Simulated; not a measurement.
SrSnO3 (I4/mcm, No. 140, 10 atoms in the cell; start mp-12867; a measured phase of this formula has another space group) was calculated with LDA (plane waves, PAW).

Settings: plane-wave cutoff 500 eV, 10×10×10 k mesh, gaussian smearing 0.02 eV, scalar-relativistic PAW data made under PBE.

Cell (relaxed at this level):

Space group I4/mcm (No. 140); a = b = 5.6011 Å, c = 8.1679 Å, α = β = γ = 90.00°

| atom | site | symmetry | x | y | z |
|---|---|---|---|---|---|
| Sr | 4b | -42m | 0.0000 | 0.5000 | 0.2500 |
| Sn | 4c | 4/m.. | 0.0000 | 0.0000 | 0.0000 |
| O | 8h | m.2m | 0.3085 | 0.1915 | 0.0000 |
| O | 4a | 422 | 0.0000 | 0.0000 | 0.2500 |
(The calculation used a cell of 10 atoms; values per cell refer to that cell.)

Task: Estimate the band gap that the calculation returns.

Result: 
band gap: 2.16 eV (on the SCF k mesh)

Note: the relaxation could not lower the start's symmetry, so the cell can be a saddle point above a distorted one.

Spin–orbit coupling is not included.

The result took roughly 5 core-minutes.

A start named mp-… is a Materials Project structure, which need not be a measured phase.

The program is a first-principles code.
